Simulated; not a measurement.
Start of a relaxation of a one-dimensional CaO body, 2 atoms a period:

```yaml
crystal:
  lattice:
    - [11.00000, 0.00000, 0.00000]
    - [0.00000, 11.00000, 0.00000]
    - [0.00000, 0.00000, 4.32000]
  atoms:
    - { symbol: Ca, position: [0.50000, 0.50000, 0.00000] }
    - { symbol: O, position: [0.50000, 0.50000, 0.50000] }
```

Level of theory: PBE (plane waves to 420 eV, PAW). Mesh 1×1×70. No spin polarisation. It repeats along c; a and b span vacuum. A hypothetical model. Fermi–Dirac width 0.02 eV. The period is free; symmetry keeps the chain straight and evenly spaced, so buckling is not tested.

Problem. What does it relax into, and how much energy is released?

Solution. The free energy falls by 0.079 eV a period.

```yaml
crystal:
  lattice:
    - [11.00000, 0.00000, 0.00000]
    - [0.00000, 11.00000, 0.00000]
    - [0.00000, 0.00000, 4.16976]
  atoms:
    - { symbol: Ca, position: [0.50000, 0.50000, 0.00000] }
    - { symbol: O, position: [0.50000, 0.50000, 0.50000] }
```
